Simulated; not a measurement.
# Response to strain in Cu

Base system: Cu in the fcc (Cu type) structure (space group Fm-3m, No. 225; a = 3.5768 Å; relaxed with 0.1 eV smearing). Axes: x, y, z lie along the cube axes.

Strains are applied to the cell and any free atomic positions relax; under biaxial strain the out-of-plane vector relaxes too.

Computed with r2SCAN (PAW; 500 eV plane waves; no spin-orbit coupling).

Candidates:
(a) biaxial strain +3.00 %, plane normal [001], relaxed out of plane
(b) biaxial strain +1.50 %, plane normal [001], relaxed out of plane
(c) biaxial strain +2.00 %, plane normal [001], relaxed out of plane

Notes on the quantities. energy relative to the base: free energy F.

**Question.** Order them by energy relative to the base, lowest first.

**Answer.** (b) biaxial strain +1.50 %, plane normal [001], relaxed out of plane (+2.0 meV/atom), (c) biaxial strain +2.00 %, plane normal [001], relaxed out of plane (+3.4 meV/atom), (a) biaxial strain +3.00 %, plane normal [001], relaxed out of plane (+7.1 meV/atom)

Stability against distortions was not tested. The final runs are not spin-polarised.
